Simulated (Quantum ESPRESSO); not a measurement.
# Several settings converged on MgH2 (Cmm2, 6 atoms in the cell)

```xyz
6
Lattice="3.2057 3.2057 0.0000 -3.2057 3.2057 0.0000 0.0000 0.0000 3.0291" Properties=species:S:1:pos:R:3 pbc="T T T"
Mg     0.0000     0.0000     0.0500
Mg     0.0000     3.2057     1.5145
H      0.0000     1.9491     0.0000
H      1.9491     3.2057     1.5145
H     -1.9491     3.2057     1.5145
H      0.0000     4.4623     0.0000
```

Base method: PBE, GBRV 1.5 ultrasoft (PBE) pseudopotentials (plane waves; Quantum ESPRESSO).

Base settings: ecutwfc = 40 Ry; ecutrho = 200 Ry; occupations = smearing; smearing = fermi-dirac; degauss = 0.000734986 Ry; potentials = {Mg: mg_pbe_v1.4.uspp.F.UPF, H: h_pbe_v1.4.uspp.F.UPF}; K_POINTS = automatic 2 2 3 0 0 0; conv_thr = 1e-08 Ry.

The count of work is k-points × plane waves × bands × iterations; it is no time. Core times come from one kind of shared machine, to one figure; runs under 30 s give none.

**The cutoff for other potential files**

Level: DFT, PBE, plane waves, SSSP 1.1.2 precision (PBE) pseudopotentials.

In this ladder: pseudopotentials = {Mg: mg_pbe_v1.4.uspp.F.UPF, H: H_ONCV_PBE-1.0.oncvpsp.upf}. Moved along: ecutrho.

The second cell is the first with its lattice scaled by 0.98.

The mesh stays at the base's, so the ladder's end is converged at best in this setting alone.

Only quantities that move along the ladder and can be compared are tabulated; the gap is left out on so coarse a mesh.

| ecutwfc | free energy less the last step's (meV/atom) | energy of the compressed cell less the first (meV/atom) | pressure (GPa) | count of work / last | core time / last (rough) |
|---|---|---|---|---|---|
| 34 Ry | 55.04 | 5.82 | -2.85 | 0.11 | – |
| 41 Ry | 27.27 | 5.03 | -1.29 | 0.14 | – |
| 52 Ry | 9.71 | 4.88 | -0.82 | 0.21 | – |
| 64 Ry | 3.61 | 4.85 | -0.56 | 0.28 | – |
| 75 Ry | 1.46 | 4.77 | -0.48 | 0.35 | 0.4 |
| 90 Ry | 0.81 | 4.76 | -0.40 | 0.46 | 0.5 |
| 112 Ry | 0.48 | 4.75 | -0.38 | 0.65 | 0.6 |
| 150 Ry | 0.00 | 4.74 | -0.44 | 1.0 | 1 |

Coarsest ecutwfc that holds the free energy within 2 meV/atom of the last step, with all finer ones: 75 Ry, at 0.35 of the last step's count of work and about 0.4 of the last step's time; the step before is off by 3.6 meV/atom.

Coarsest ecutwfc that holds the energy of the compressed cell less the first within 0.5 meV/atom of the last step, with all finer ones: 41 Ry, at 0.14 of the last step's count of work; the step before is off by 1.1 meV/atom.

Coarsest ecutwfc that holds the pressure within 0.2 GPa of the last step, with all finer ones: 64 Ry, at 0.28 of the last step's count of work; the step before is off by 0.39 GPa.

The energy difference between the two cells stays within 1 meV/atom of the last step's from 41 Ry on, the total only from 90 Ry on: much of the error is common to both cells and cancels.

At the lowest cutoff the pressure lies 2.4 GPa under the last step's, the usual sign of Pulay stress in an incomplete plane-wave basis.

**The density cutoff**

The second cell is the first with its lattice scaled by 0.98.

The mesh stays at the base's, so the ladder's end is converged at best in this setting alone.

Only quantities that move along the ladder and can be compared are tabulated; the gap is left out on so coarse a mesh.

```csv
ecutrho,free energy less the last step's (meV/atom),energy of the compressed cell less the first (meV/atom),pressure (GPa),largest difference of a force vector from the last step's (eV/Å)
80 Ry,-14.74,4.24,2.67,0.046
120 Ry,-0.10,4.98,-0.25,0.002
160 Ry,0.06,4.96,-0.30,0.000
200 Ry,0.03,4.96,-0.30,0.000
240 Ry,0.00,4.97,-0.30,0.000
320 Ry,-0.04,4.97,-0.30,0.000
400 Ry,-0.03,4.96,-0.30,0.000
480 Ry,-0.01,4.96,-0.30,0.000
640 Ry,0.00,4.96,-0.31,0.000
```

Coarsest ecutrho that holds the energy of the compressed cell less the first within 0.2 meV/atom of the last step, with all finer ones: 120 Ry; the step before is off by 0.72 meV/atom.

Coarsest ecutrho that holds the forces within 0.005 eV/Å of the last step, with all finer ones: 120 Ry; the step before is off by 0.046 eV/Å.

Coarsest ecutrho that holds the pressure within 0.5 GPa of the last step, with all finer ones: 120 Ry; the step before is off by 3.0 GPa.

The energy difference between the two cells stays within 1 meV/atom of the last step's from 80 Ry on, the total only from 120 Ry on: much of the error is common to both cells and cancels.

On the base run: the starting cell has typed, rounded lattice constants, without a prior relaxation at this level. Its lattice was rescaled by up to half a per cent. One atom was moved a little off its site on purpose.
